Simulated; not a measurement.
```
Rh
1.0
    2.71351     0.00000     0.00000
   -1.35676     2.34997     0.00000
    0.00000     0.00000    15.47628
Rh
7
Direct
  0.00000   0.00000   0.00041
  0.66667   0.33333   0.14314
  0.33333   0.66667   0.28543
  0.00000   0.00000   0.42816
  0.33333   0.66667   0.57200
  0.00000   0.00000   0.71429
  0.66667   0.33333   0.85657
```

Computed with PBE (plane waves to 420 eV, PAW). Spin–orbit coupling is left out. Its k-point mesh 27×27×7, Fermi–Dirac width 0.1 eV.

Problem. Which polytype is this, and how does it compare with the cubic form?

Solution. Rh 7H (hcchhch), stacking ACBABAC, hexagonality 57 %, space group P-3m1 (a stacking that need not occur in nature); +22 meV/atom against 3C, layer spacing over a = 0.8148 (ideal 0.8165).
